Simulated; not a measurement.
**How far to go with the k-point mesh: Hg (Imma, 2 atoms in the cell)**

```
Hg
1.0
   -2.91511     2.91511     1.56469
    2.91511    -2.91511     1.56469
    2.91511     2.91511    -1.56469
Hg
2
Cartesian
  0.00000   2.91511   0.83235
  0.00000   0.00000   0.00000
```

Method of the run: LDA (PW92), default PAW files made with PBE (plane waves).

Base settings: basis.ecutwfc = 30.9 Ry; kpoints.mp_grid.grid = 12 12 12; hamiltonian.xc = lda; hamiltonian.pseudopotentials = {kind: paw} (the program's default PAW files); scf.occupations.method = gaussian; scf.occupations.width = 0.0073 Ry.

The second cell is the first with its lattice scaled by 0.98.

Only quantities that move along the ladder and can be compared are tabulated.

The starting cell comes from a database of computed structures (which also holds hypothetical and non-ambient phases and stackings), without a prior relaxation at this level. Its lattice was rescaled by up to half a per cent. One atom was moved a little off its site on purpose. In the base run, with a pressure of about -4 GPa the cell is away from its equilibrium volume at this level. The program's pressure includes its estimate of the finite-basis (Pulay) stress.

Steps (kpoints.mp_grid.grid): 2 2 2; 3 3 3; 4 4 4; 5 5 5; 6 6 6; 7 7 7; 8 8 8; 9 9 9; 10 10 10; 11 11 11; 12 12 12; 13 13 13; 14 14 14; 15 15 15; 19 19 19; 23 23 23; 26 26 26; 32 32 32.

### Question
What is the coarsest kpoints.mp_grid.grid that holds the pressure within 0.1 GPa of the last step, with all finer ones?

### Answer
13 13 13; the step before is off by 0.15 GPa.

### Question
What is the coarsest kpoints.mp_grid.grid that holds the forces within 0.01 eV/Å of the last step, with all finer ones?

### Answer
7 7 7; the step before is off by 0.021 eV/Å.

### Question
What is the coarsest kpoints.mp_grid.grid that holds the energy of the compressed cell less the first within 0.5 meV/atom of the last step, with all finer ones?

### Answer
23 23 23; the step before is off by 0.55 meV/atom.

| kpoints.mp_grid.grid | free energy less the last step's (meV/atom) | energy of the compressed cell less the first (meV/atom) | pressure (GPa) | largest difference of a force vector from the last step's (eV/Å) |
|---|---|---|---|---|
| 2 2 2 | 222.13 | -24.42 | -3.40 | 0.019 |
| 3 3 3 | -82.37 | -45.91 | -5.56 | 0.120 |
| 4 4 4 | 67.17 | -31.68 | -3.57 | 0.046 |
| 5 5 5 | 22.20 | -27.81 | -3.43 | 0.007 |
| 6 6 6 | -3.76 | -38.79 | -4.66 | 0.021 |
| 7 7 7 | 3.96 | -38.04 | -4.62 | 0.003 |
| 8 8 8 | -1.34 | -36.93 | -4.47 | 0.004 |
| 9 9 9 | -1.34 | -35.46 | -4.35 | 0.001 |
| 10 10 10 | -0.93 | -34.60 | -4.27 | 0.003 |
| 11 11 11 | -3.59 | -35.42 | -4.39 | 0.004 |
| 12 12 12 | -0.26 | -35.49 | -4.38 | 0.004 |
| 13 13 13 | -1.15 | -34.34 | -4.27 | 0.002 |
| 14 14 14 | -0.23 | -33.91 | -4.20 | 0.002 |
| 15 15 15 | -0.84 | -33.65 | -4.20 | 0.002 |
| 19 19 19 | -0.19 | -33.78 | -4.18 | 0.001 |
| 23 23 23 | -0.13 | -33.91 | -4.19 | 0.001 |
| 26 26 26 | 0.04 | -34.29 | -4.22 | 0.000 |
| 32 32 32 | 0.00 | -34.33 | -4.22 | 0.000 |

The energy difference between the two cells stays within 1 meV/atom of the last step's from 13 13 13 on, the total from 14 14 14 on. The mesh error doesn't reliably cancel between the cells: at 12 12 12 the total is off by only 0.26 meV/atom, the difference by about 1.2 meV/atom.

Two neighbours can agree and both be off: 11 11 11 and 12 12 12 differ by 0.07 meV/atom in the energy of the compressed cell less the first, yet lie about 1.2 meV/atom from the last step.

Keys are those of the program.
